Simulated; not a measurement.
## What pressure 22.5 GPa does to Sn

Start from Sn in the diamond structure (space group Fd-3m, No. 227; a = 6.656 Å).

One thing is altered: cell and atoms relaxed at a pressure of 22.5 GPa.

Method: PBE, PAW, 420 eV (no spin-orbit coupling). Γ-centred 12×12×12 mesh, Fermi–Dirac width 0.05 eV.

| quantity | base | changed | shift |
|---|---|---|---|
| volume per atom | 36.86 Å³ | 27.24 Å³ | -9.62 Å³ |
| density | 5.35 g/cm³ | 7.24 g/cm³ | +1.89 g/cm³ |
| lattice parameter a | 6.656 Å | 6.018 Å | -0.6386 Å |
| shortest interatomic distance | 2.882 Å | 2.606 Å | -0.2765 Å |
| enthalpy H = E + PV relative to the base's energy | – | +4.33 eV/atom | – |
| band gap | zero | 0.20 eV | – |
| gap character | absent | indirect, Γ → a point along ⟨100⟩, about 0.9 Å⁻¹ from Γ | – |
| electron mass | – | 0.94 mₑ along k, 0.18 mₑ across (off the special points) | – |
| hole mass (degenerate bands, along [100]) | – | 0.044, 0.15, 0.15 mₑ (at Γ) | – |
| valley order (the lowest conduction-band minima on the path, energy above the VBM, named in the base's zone) | – | the minimum along ⟨100⟩ 0.20 eV; L along ⟨111⟩ 0.42 eV; Γ 0.94 eV | – |

Cost of the whole job for the changed cell (relaxation, final SCF and bands): roughly 12 core-seconds.

Load acts through the strain it causes; cell and atoms are relaxed under it. Effective masses come from finite differences of ±0.01 Å⁻¹. Along k means along the line from Γ to the band edge. Whether these cells are dynamically stable was not tested. Real diamond-structure (grey) tin turns to denser, metallic phases at far lower pressure; those were not computed, so the compressed cell is hypothetical. Grey tin is a zero-gap semimetal in experiment; in this calculation the base's bands overlap instead, with the conduction band at L 0.23 eV below the valence-band top at Γ. PBE tends to underestimate gaps, and spin-orbit coupling, left out here, would split the top valence bands and change the gap and hole masses.
